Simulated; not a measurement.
## A computed series for KMgF3: response to strain

The reference is KMgF$_{3}$ in the cubic perovskite structure (space group Pm-3m, No. 221; a = 3.991 Å). Axes: x, y, z lie along the cube axes.

Strains are applied to the cell and any free atomic positions relax; under biaxial strain the out-of-plane vector relaxes too.

All numbers come from Kohn–Sham DFT with the PBEsol functional, run with PAW and 420 eV plane waves, no spin-orbit coupling.

Notes on the quantities. energy relative to the base: free energy F.

```tsv
biaxial strain, plane normal [001], relaxed out of plane (%)	energy relative to the base (meV/atom)
0	0.0
1.2	1.7
1.8	?
2.4	6.5
3	10.0
```

Problem. Fit ΔE = Aε² + Bε³ (ε in %) to the rows shown and predict the withheld row.

Solution. Least squares on the printed values gives A = 1.21 and B = -0.033 meV/atom (largest residual 0.0 meV/atom); this predicts 3.7 meV/atom, and the run gives 3.8 meV/atom, in agreement.

No phonon test of stability was made.
